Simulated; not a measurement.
Surface energy of the (101) surface of TiAl3 in its 1x1 cell (cut with top plane Ti, bottom plane Al), outermost plane spacing 0.88 Å in the ideal cut, worked from total energies, which count from the potentials' own zero.

Method: PBEsol, at the PBE geometry (plane waves to 420 eV, PAW).

Set-up: 12 atoms, Al9Ti3, 9.7 Å thick at the start (thin: gaps and levels are the slab's own); mesh 11x8x1; 0.1 eV smearing; dipole correction on; single point; on the structure that PBE left under its start's symmetry; no spin, no spin-orbit, no U.

```
quantity                                                value
---------------------------------------------  --------------
slab, Al9Ti3                                   -12142.1024 eV
bulk cell, Al3Ti, on the slab's in-plane mesh   -4049.1468 eV
area of one face                                    18.151 Å²
```

Problem. What surface energy follows, as the mean over the slab's two faces?

Solution. the slab holds N = 3 bulk cells, so E(slab) − N·E(bulk) = 5.338 eV. Divided by 2A = 36.30 Å² this is 147.0 meV/Å², and with 1 eV/Å² = 16.02 J/m², γ = 2.36 J/m².
